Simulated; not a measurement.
zinc blende GaAs, (001) cell, strained to InP +1.0% (held in plane at the lattice of InP strained by +1 %): strain +4.78 and +4.78 % in plane, -4.17 % along the normal after relaxing.

```yaml
crystal:
  lattice:
    - [4.25690, 0.00000, 0.00000]
    - [0.00000, 4.25690, 0.00000]
    - [0.00000, 0.00000, 5.50605]
  atoms:
    - { symbol: Ga, position: [0.00000, 0.00000, 0.00000] }
    - { symbol: As, position: [0.50000, 0.00000, 0.25000] }
    - { symbol: Ga, position: [0.50000, 0.50000, 0.50000] }
    - { symbol: As, position: [0.00000, 0.50000, 0.75000] }
```

Values marked by level come from PBE (plane waves to 420 eV, PAW); r2SCAN (plane waves to 500 eV, PAW); PBE with spin-orbit coupling (plane waves to 420 eV, PAW); HSE06 (plane waves to 420 eV, PAW); HSE06 with spin-orbit coupling (plane waves to 420 eV, PAW). Geometries and values that name no level are of the first. Values not marked SOC have no spin–orbit coupling; PBE gaps are too small against experiment. Its k-point mesh 7×7×6, Fermi–Dirac width 0.01 eV. HSE06 ran on meshes of its own (5×5×4, 4×4×3); its edges and gaps are taken over the mesh and over extra points off it, mostly where PBE has its edges.

All levels ran on one geometry.

```
level       mesh    gap (eV)  valence edge over the mean potential (eV)  conduction edge (eV)
---------  -----  ----------  -----------------------------------------  --------------------
PBE        7×7×6  under 0.05                                          –                     –
r2SCAN     7×7×6  under 0.05                                          –                     –
HSE06      5×5×4        0.23                                       1.16                  1.38
PBE+SOC    7×7×6  under 0.05                                          –                     –
HSE06+SOC  4×4×3        0.19                                       1.21                  1.40
```
